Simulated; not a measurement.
Time series of an NVE run of WSi2 (C11b type), cell Si36W18, begun in the crystal structure, held near 2 GPa [in the run: it stayed crystalline; density 9.73 g/cm³]. These are PBE (plane waves, PAW) values and carry that method's errors. Free energies are counted from the first row's. On the run's last frame a denser k-mesh moved the forces by 0.051 eV/Å rms, the static pressure by 0.10 GPa and the free energy by 3 meV/atom, which is about how far such values are converged.

```
t (fs)  F − F0 (eV)  E_kin (eV)  P (GPa)
------  -----------  ----------  -------
0.0           0.000       1.888     1.85
36.0         -0.174       2.061     1.97
72.0         -0.428       2.315     1.69
108.0         0.281       1.608     2.19
144.0        -0.292       2.180     1.78
180.0        -0.277       2.164     1.87
216.0         0.249       1.640     2.04
252.0        -0.474       2.361     1.69
288.0         0.114       1.775     2.05
324.0        -0.102       1.990     1.82
360.0        -0.257       2.145     1.92
396.0         0.025       1.863     1.88
432.0        -0.205       2.092     1.97
468.0        -0.464       2.351     1.55
504.0         0.196       1.692     2.21
540.0        -0.143       2.031     1.71
576.0        -0.206       2.093     2.04
612.0        -0.202       2.088     1.70
648.0        -0.588       2.474     1.84
684.0         0.232       1.656     1.87
720.0        -0.208       2.095     2.06
756.0        -0.367       2.254     1.43
792.0         0.278       1.610     2.39
828.0        -0.403       2.290     1.43
864.0        -0.263       2.150     2.23
900.0        -0.024       1.911     1.56
936.0        -0.348       2.235     2.03
972.0         0.098       1.790     1.72
1008.0       -0.175       2.063     2.09
1044.0       -0.244       2.132     1.65
1080.0       -0.058       1.945     2.04
1116.0       -0.276       2.164     1.72
1152.0       -0.061       1.949     1.98
1188.0        0.158       1.729     1.88
1224.0       -0.748       2.635     1.64
1260.0        0.078       1.810     1.95
1296.0        0.163       1.725     2.03
1332.0       -0.318       2.206     1.77
1368.0        0.309       1.580     2.09
1404.0       -0.085       1.973     1.91
1440.0       -0.255       2.142     1.77
1476.0       -0.023       1.911     2.06
1512.0       -0.489       2.375     1.59
1548.0       -0.126       2.013     1.99
1584.0        0.056       1.831     1.81
1620.0       -0.447       2.333     1.91
1656.0       -0.177       2.064     1.74
1692.0       -0.286       2.173     1.91
1728.0        0.067       1.821     1.84
1764.0       -0.044       1.932     2.03
1800.0       -0.257       2.144     1.63
1836.0       -0.198       2.085     2.04
1872.0        0.032       1.855     1.78
1908.0       -0.408       2.295     1.96
1944.0       -0.008       1.895     1.75
1980.0       -0.281       2.167     1.99
2016.0       -0.525       2.410     1.56
2052.0       -0.105       1.991     2.07
2088.0       -0.647       2.533     1.49
2124.0       -0.266       2.152     1.91
2160.0        0.003       1.884     1.84
2196.0       -0.269       2.156     1.92
2232.0       -0.223       2.109     1.80
2268.0       -0.259       2.146     1.87
2304.0       -0.116       2.003     1.81
2340.0        0.036       1.852     2.02
2376.0       -0.184       2.072     1.72
2412.0       -0.100       1.987     2.00
2448.0       -0.271       2.157     1.73
2484.0       -0.008       1.896     2.08
2520.0       -0.166       2.053     1.80
2556.0       -0.277       2.164     1.85
2592.0       -0.125       2.012     1.90
```

Task: Estimate the mean temperature and pressure of the run and judge its energy conservation.

Result: With 3N − 3 = 159 degrees of freedom, T = 2⟨E_kin⟩/((3N − 3)k_B) = 300 ± 1 K over all steps; mean pressure 1.87 ± 0.01 GPa; F + E_kin drifts by 0.00 meV/atom per ps, negligible against 3k_BT/2 = 39 meV per atom.
